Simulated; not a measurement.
Consider a (110) superlattice of 11 layers of CdO and 7 of YN (both in the rock salt type), in-plane lattice that of YN; the cell holds Cd11O11Y7N7.

Computed with PBE (plane waves to 420 eV, PAW). No spin–orbit coupling; PBE gaps are too small against experiment. Its k-point mesh 9×6×1, Fermi–Dirac width 0.01 eV.

Predict its period and gap.


```
Property                                                                                                                                                                              Value
----------------------------------------------------------------------  -------------------------------------------------------------------------------------------------------------------
period                                                                                                                                                                              30.14 Å
in-plane lattice vector                                                                                                                                                             3.469 Å
strain of bulk CdO held on this lattice, in plane and along the normal                                                                                                +2.90 %, then -2.71 %
PBE gap of the superlattice over the mesh and listed points off it                                           closed, bands overlapping by 0.1 eV, a closing that PBE's small gaps can cause
band offsets                                                            not given, since the middle of a layer isn't like its bulk (the averaged potential bends, or planes rumple or pair)
```
